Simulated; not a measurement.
The parent structure is CrI$_{3}$ in the BiI3 type structure (space group R-3, No. 148; ferromagnetic; layered, stacked along the Cartesian z axis).

Space group R-3, hexagonal axes (No. 148); a = b = 6.656 Å, c = 18.622 Å, α = β = 90.00°, γ = 120.00°

```tsv
atom	site	symmetry	x	y	z
Cr	6c	3.	0.0000	0.0000	0.3342
I	18f	1	0.3453	0.0024	0.0823
```
(The calculation used a cell of 8 atoms; values per cell refer to that cell.)

All numbers come from Kohn–Sham DFT with the PBEsol-D3(BJ) functional, run with PAW and 420 eV plane waves, no spin-orbit coupling, earlier PAW set.

Base values:

| Item | Result |
|---|---|
| Pressure | 0.0 GPa |
| Gap character | indirect, k = (0.167, 0.167, -1/3) in the run's primitive reciprocal basis → T |
| Largest site moment | 2.85 μB |

One thing is altered: an isotropic linear strain of −3.87 %; the atoms relax in the strained cell.

### Question
Estimate the effect on the pressure.

### Answer
The pressure (mean of the normal stresses, compression positive) goes from zero to 4.4 GPa.

### Question
Estimate the effect on the gap character.

### Answer
The gap character goes from indirect, k = (0.167, 0.167, -1/3) in the run's primitive reciprocal basis → T to indirect, Γ → k = (0.167, -1/2, -1/2) in the run's primitive reciprocal basis.

### Question
How does this affect the largest site moment?

### Answer
The largest site moment drops by 0.08 μB (2.85 μB → 2.77 μB).

### Question
What does the calculation give for the largest internal atomic displacement after the change?

### Answer
The largest internal atomic displacement comes out as 0.089 Å.

Other magnetic orders, which the real material may have, were not ruled out. Spin-orbit coupling, missing from the scalar runs, can matter with I. Stability against distortions was not tested. Where the two band edges lie in opposite spin channels, the gap is a spin-flip gap.
